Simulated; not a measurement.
Start from Mo in the bcc (W type) structure (space group Im-3m, No. 229; a = 3.151 Å).

The other end (x = 1) is Cr in the bcc (W type) structure (space group Im-3m, No. 229; non-magnetic): 11.34 Å³/atom, gap zero.

Calculations: r2SCAN (PAW, spin-orbit coupling left out), earlier PAW set.

Base values:

```
Property                                   Result
-----------------------------  ------------------
Magnetic state                 not spin-polarised
Shortest interatomic distance             2.729 Å
Largest site moment                       0.00 μB
```

It is then changed as follows: Cr replaces 75.0 % of the Mo, ordered in a cell of 4 atoms (starting symmetry P4/mmm) and fully relaxed.

Tabulated Pauling electronegativity and covalent radius: Mo 2.16, 1.54 Å; Cr 1.66, 1.39 Å.

Starting cell:

```yaml
crystal:
  lattice:
    - [0.00000, 0.00000, -2.91759]
    - [-2.91759, -2.91759, 0.00000]
    - [-2.91759, 2.91759, 0.00000]
  atoms:
    - { symbol: Cr, position: [0.00000, 0.00000, 0.00000] }
    - { symbol: Mo, position: [0.50000, 0.50000, 0.00000] }
    - { symbol: Cr, position: [0.50000, 0.00000, 0.50000] }
    - { symbol: Cr, position: [0.00000, 0.50000, 0.50000] }
```

### Question
What does the calculation give for the magnetic state, shortest interatomic distance and largest site moment after the change?

### Answer
The magnetic state goes from not spin-polarised to ferrimagnetic (unequal, opposed site moments that nearly cancel, leaving 0.13 μB per cell); the shortest interatomic distance shrinks by 0.1314 Å to 2.597 Å; the largest site moment goes from zero to 2.57 μB.

r2SCAN tends to overstate moments in itinerant magnets such as this one. The magnetic state is the one reached from the starting moments; the real material's order can differ, and small cells can't hold many antiferromagnetic ones. Each cell is one ordered arrangement of few atoms, which overstates ordering effects compared with a random alloy. No phonon test of stability was made. Starting moments died away, wholly or in part, for x(Cr) = 0.75, 4 atoms, P4/mmm and Mo → Cr; another magnetic solution may exist. Spin-polarised in the final run: Cr3Mo; the other runs are not. Real Cr is antiferromagnetic at low temperature and ambient pressure, an order that the one-atom cell of pure Cr can't hold.
